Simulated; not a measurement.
**A computed series for Li2Se: response to strain**

The reference is Li$_{2}$Se in the anti-fluorite structure (space group Fm-3m, No. 225).

```yaml
crystal:
  lattice:
    - [0.00000, 3.00315, 3.00315]
    - [3.00315, 0.00000, 3.00315]
    - [3.00315, 3.00315, 0.00000]
  atoms:
    - { symbol: Li, position: [0.25000, 0.25000, 0.25000] }
    - { symbol: Li, position: [0.75000, 0.75000, 0.75000] }
    - { symbol: Se, position: [0.00000, 0.00000, 0.00000] }
```

Cartesian axes are those of the cell as printed.

Strains are applied to the cell and any free atomic positions relax; under biaxial strain the out-of-plane vector relaxes too.

Calculations: PBE, PAW, 420 eV (spin-orbit coupling left out).

Notes on the quantities. energy relative to the base: free energy F.

```tsv
biaxial strain, plane normal [001], relaxed out of plane (%)	energy relative to the base (meV/atom)
0	0.0
0.5	0.2
1	0.8
1.5	1.9
2	?
2.5	5.1
3	7.3
```

**Question.** Fit ΔE = Aε² + Bε³ (ε in %) to the rows shown and predict the withheld row.

**Answer.** Least squares on the printed values gives A = 0.850 and B = -0.013 meV/atom (largest residual 0.0 meV/atom); this predicts 3.3 meV/atom, and the run gives 3.3 meV/atom, in agreement.

No phonon test of stability was made.
